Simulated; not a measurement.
NaI (Fm-3m): electron mass 0.265 mₑ, hole mass 1.61 mₑ, dielectric constants ε∞ = 3.63 and ε₀ = 6.89, effective LO phonon energy 22 meV (band masses from PBEsol with spin-orbit coupling, rigid bands, cell and atoms relaxed with PBEsol; dielectric constants and zone-centre modes from the program with LDA on its own relaxed cell).

Estimate a shallow donor's binding energy, its radius and the Mott density in the hydrogenic model.

E_d = 13.606 eV × m/ε₀² = 76.0 meV and a = 0.0529 nm × ε₀/m = 1.38 nm; n^(1/3) a = 0.26 gives 6.7e18 cm⁻³. The binding energy is well above the 22 meV phonon energy, so the ions can't fully follow the electron: ε₀ screens too strongly here, and polaron corrections will be large.

Bracket the exciton binding energy.

The reduced mass is 0.228 mₑ, which gives 65.2 meV with ε₀ and 235 meV with ε∞. Both lie over the phonon energy, so the ions can't follow and ε∞ is the better guide.

Isotropic conductivity masses (the hole's is an average over heavy and light bands) and parabolic bands; the masses carry the functional's gap error.
